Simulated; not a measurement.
Starting geometry of a relaxation of a model of amorphous Si₈₀O₄₀, as a machine-learned potential (CHGNet) left it. It is a model cell: composition and starting density were chosen by hand, and all elements were melted together. Formal charges leave 240 electrons over.

```
OSi2
1.0
   12.93876     0.00000     0.00000
    0.00000    12.93876     0.00000
    0.00000     0.00000    12.93876
Si O
80 40
Direct
  0.45352   0.71093   0.11057
  0.40460   0.73956   0.93569
  0.45468   0.46017   0.60908
  0.98454   0.78665   0.98072
  0.69390   0.49870   0.56034
  0.51065   0.77218   0.74626
  0.74084   0.36140   0.44894
  0.27629   0.47883   0.08362
  0.12981   0.31260   0.89434
  0.68661   0.77694   0.13434
  0.22721   0.94427   0.75370
  0.11237   0.07051   0.97760
  0.69268   0.30937   0.95323
  0.38732   0.50937   0.77083
  0.26224   0.07601   0.32678
  0.00513   0.94967   0.06355
  0.13053   0.48469   0.33822
  0.06068   0.61271   0.22408
  0.71331   0.51162   0.35011
  0.93018   0.03141   0.79967
  0.26809   0.61285   0.35998
  0.58332   0.46943   0.23317
  0.13917   0.88305   0.60340
  0.94527   0.93126   0.37823
  0.88424   0.22106   0.08830
  0.24452   0.63276   0.93917
  0.40257   0.74905   0.60067
  0.09685   0.71590   0.85184
  0.43923   0.53591   0.14044
  0.36820   0.02505   0.66902
  0.16167   0.22516   0.73635
  0.08929   0.23833   0.57220
  0.52330   0.05126   0.12656
  0.97415   0.28309   0.29013
  0.74977   0.88406   0.64335
  0.12837   0.92497   0.21166
  0.39637   0.59353   0.49724
  0.31328   0.14920   0.05848
  0.87357   0.01756   0.63234
  0.62476   0.10425   0.54191
  0.15186   0.81731   0.05676
  0.10801   0.57861   0.63423
  0.04643   0.74353   0.67150
  0.85053   0.04380   0.09534
  0.78036   0.16885   0.61392
  0.86892   0.76274   0.70210
  0.56003   0.24459   0.25955
  0.45526   0.32835   0.96450
  0.77576   0.93828   0.29967
  0.60674   0.24500   0.43247
  0.65044   0.95446   0.44221
  0.66670   0.95211   0.96525
  0.51007   0.62325   0.84589
  0.29595   0.26194   0.47385
  0.88921   0.86240   0.85264
  0.06761   0.22986   0.04587
  0.82394   0.23851   0.77522
  0.35689   0.34890   0.32842
  0.25353   0.45458   0.89124
  0.22231   0.51636   0.51039
  0.43058   0.51400   0.32614
  0.02002   0.00073   0.53061
  0.62512   0.91171   0.77887
  0.45484   0.91874   0.30237
  0.10028   0.53105   0.80949
  0.54400   0.05303   0.69898
  0.76345   0.62445   0.74913
  0.98050   0.39940   0.85254
  0.21652   0.37291   0.22302
  0.33672   0.20094   0.69493
  0.24654   0.82706   0.89416
  0.83086   0.58108   0.14731
  0.10459   0.06751   0.80097
  0.15402   0.75549   0.36889
  0.80588   0.50794   0.96734
  0.19004   0.19858   0.18377
  0.19837   0.64548   0.11382
  0.31277   0.89979   0.54903
  0.28504   0.62680   0.67190
  0.87840   0.26111   0.49594
  0.43411   0.26223   0.26516
  0.37274   0.01279   0.31707
  0.68747   0.58034   0.46078
  0.87195   0.14177   0.84275
  0.52635   0.94962   0.20196
  0.70262   0.43500   0.96994
  0.95569   0.60124   0.15562
  0.28421   0.14567   0.42854
  0.77120   0.01736   0.99648
  0.57361   0.27608   0.97739
  0.67764   0.84269   0.02732
  0.80156   0.58230   0.86434
  0.40285   0.07981   0.11106
  0.77942   0.25777   0.02822
  0.36836   0.23437   0.98347
  0.07666   0.11976   0.52741
  0.92125   0.21463   0.38557
  0.61039   0.34709   0.20152
  0.72946   0.83631   0.23718
  0.69241   0.86826   0.52522
  0.71854   0.27874   0.83295
  0.19586   0.85151   0.29620
  0.98067   0.30399   0.56183
  0.58524   0.14469   0.18527
  0.53658   0.91248   0.39950
  0.77079   0.53303   0.65412
  0.04865   0.71314   0.30440
  0.36493   0.26177   0.57986
  0.91121   0.43656   0.95248
  0.90728   0.33575   0.76994
  0.79964   0.55700   0.27046
  0.88166   0.28319   0.20127
  0.58252   0.47132   0.61229
  0.17691   0.29919   0.50207
  0.02700   0.96035   0.28385
  0.24177   0.06424   0.99613
  0.76940   0.68523   0.11236
  0.57088   0.73383   0.15787
  0.79004   0.02702   0.20812
  0.57027   0.01951   0.01406
```

These are PBE, scalar-relativistic without spin-orbit coupling (plane waves to 420 eV, PAW) values and carry that method's errors. Sampling: the zone centre alone; Fermi-Dirac width 0.02 eV; no spin polarisation. The cell may change its volume and shape.

Bonds are counted up to Si-Si 2.60 Å, Si-O 2.00 Å, O-O 1.58 Å. Two cations that share two anions don't count as bonded, nor two that share one unless they lie closer than Si-Si 2.38 Å.

Q: What does the relaxation do?

A: The energy falls by 114 meV/atom in 40 steps, and the largest force component goes from 1.51 to 0.025 eV/Å. The run converged. The volume changes by -1.5 %, to 2133.6 Å³ (the energy change holds a step of up to some meV/atom where a fresh plane-wave basis is taken at the new cell). Stress components of up to 0.0 GPa stay. Mean coordination at one set of cut-offs (Si counts both its Si and its O neighbours): Si 3.85 to 3.86, O 2.00 to 2.02. A later run seeded with moments lost them.

Q: Which 6 atoms move most, and how (Å, apart from the cell's own change and a common shift)?

A: 
```csv
atom,dx,dy,dz
Si71,2.15,0.93,-0.44
Si26,0.25,1.69,-0.89
Si48,0.30,-0.93,-1.10
Si74,-1.32,0.43,-0.30
Si21,-0.76,1.12,0.18
Si78,-0.51,-1.03,-0.53
```
